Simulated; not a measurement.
# A computed series for LiCl: response to strain

Base system: LiCl in the rock salt structure (space group Fm-3m, No. 225).

```yaml
crystal:
  lattice:
    - [0.00000, 2.53210, 2.53210]
    - [2.53210, 0.00000, 2.53210]
    - [2.53210, 2.53210, 0.00000]
  atoms:
    - { symbol: Li, position: [0.00000, 0.00000, 0.00000] }
    - { symbol: Cl, position: [0.50000, 0.50000, 0.50000] }
```

Cartesian axes are those of the cell as printed.

Strains are applied to the cell and any free atomic positions relax; under biaxial strain the out-of-plane vector relaxes too.

Method: plane-wave PAW DFT at the PBEsol level (unnamed code 420 eV), spin-orbit coupling left out. A gap that is indirect by only a few meV counts as direct: in the unstrained base the valence band's top lies slightly off Γ, 0.004 eV above the level at Γ.

Computed cases, in order: biaxial strain −2.50 %, plane normal [111], relaxed out of plane; biaxial strain −2.08 %, plane normal [111], relaxed out of plane; biaxial strain −1.67 %, plane normal [111], relaxed out of plane; biaxial strain −1.25 %, plane normal [111], relaxed out of plane; biaxial strain −0.83 %, plane normal [111], relaxed out of plane; biaxial strain −0.42 %, plane normal [111], relaxed out of plane; the unstrained base; biaxial strain +0.42 %, plane normal [111], relaxed out of plane; biaxial strain +0.83 %, plane normal [111], relaxed out of plane; biaxial strain +1.25 %, plane normal [111], relaxed out of plane; biaxial strain +1.67 %, plane normal [111], relaxed out of plane; biaxial strain +2.08 %, plane normal [111], relaxed out of plane; biaxial strain +2.50 %, plane normal [111], relaxed out of plane.

### Question
Between which two neighbouring cases does the gap turn between direct and indirect?

### Answer
Between biaxial strain −2.50 %, plane normal [111], relaxed out of plane (6.44 eV, indirect, Γ → L) and biaxial strain −2.08 %, plane normal [111], relaxed out of plane (6.46 eV, direct at Γ). The whole series: biaxial strain −2.50 %, plane normal [111], relaxed out of plane: 6.44 eV, indirect, Γ → L; biaxial strain −2.08 %, plane normal [111], relaxed out of plane: 6.46 eV, direct at Γ; biaxial strain −1.67 %, plane normal [111], relaxed out of plane: 6.44 eV, direct at Γ; biaxial strain −1.25 %, plane normal [111], relaxed out of plane: 6.42 eV, direct at Γ; biaxial strain −0.83 %, plane normal [111], relaxed out of plane: 6.39 eV, direct at Γ; biaxial strain −0.42 %, plane normal [111], relaxed out of plane: 6.37 eV, direct at Γ; the unstrained base: 6.35 eV, direct at Γ; biaxial strain +0.42 %, plane normal [111], relaxed out of plane: 6.29 eV, direct at Γ; biaxial strain +0.83 %, plane normal [111], relaxed out of plane: 6.22 eV, direct at Γ; biaxial strain +1.25 %, plane normal [111], relaxed out of plane: 6.16 eV, direct at Γ; biaxial strain +1.67 %, plane normal [111], relaxed out of plane: 6.10 eV, direct at Γ; biaxial strain +2.08 %, plane normal [111], relaxed out of plane: 6.04 eV, direct at Γ; biaxial strain +2.50 %, plane normal [111], relaxed out of plane: 5.98 eV, direct at Γ.

Whether these cells are dynamically stable was not tested. k-point labels follow each cell's own Brillouin zone.
